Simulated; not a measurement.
**BaF2 (Pnma, No. 62, 12 atoms in the cell; start mp-555585; a measured phase of this formula has another space group)**

Level of theory: PBEsol+SOC (plane waves, PAW).

Numerical settings: plane-wave cutoff 520 eV, 4×8×4 k mesh (along the axes of the cell as run), Fermi–Dirac smearing 0.01 eV, PAW data made under PBE.

Cell (relaxed with PBEsol):

```yaml
crystal:
  lattice:
    - [6.64430, 0.00000, 0.00000]
    - [0.00000, 4.01257, 0.00000]
    - [0.00000, 0.00000, 7.85785]
  atoms:
    - { symbol: Ba, position: [0.24981, 0.75000, 0.11449] }
    - { symbol: Ba, position: [0.75019, 0.25000, 0.88551] }
    - { symbol: Ba, position: [0.25019, 0.25000, 0.61449] }
    - { symbol: Ba, position: [0.74981, 0.75000, 0.38551] }
    - { symbol: F, position: [0.02780, 0.25000, 0.33298] }
    - { symbol: F, position: [0.97220, 0.75000, 0.66702] }
    - { symbol: F, position: [0.47220, 0.75000, 0.83298] }
    - { symbol: F, position: [0.52780, 0.25000, 0.16702] }
    - { symbol: F, position: [0.64120, 0.25000, 0.57031] }
    - { symbol: F, position: [0.35880, 0.75000, 0.42969] }
    - { symbol: F, position: [0.85880, 0.75000, 0.07031] }
    - { symbol: F, position: [0.14120, 0.25000, 0.92969] }
```

```json
{
 "band_gap": "7.02 eV (on the SCF k mesh)"
}
```

Computed values are for the static lattice.

The result took roughly 10 core-minutes.

A start named mp-… is a Materials Project structure, which need not be a measured phase.
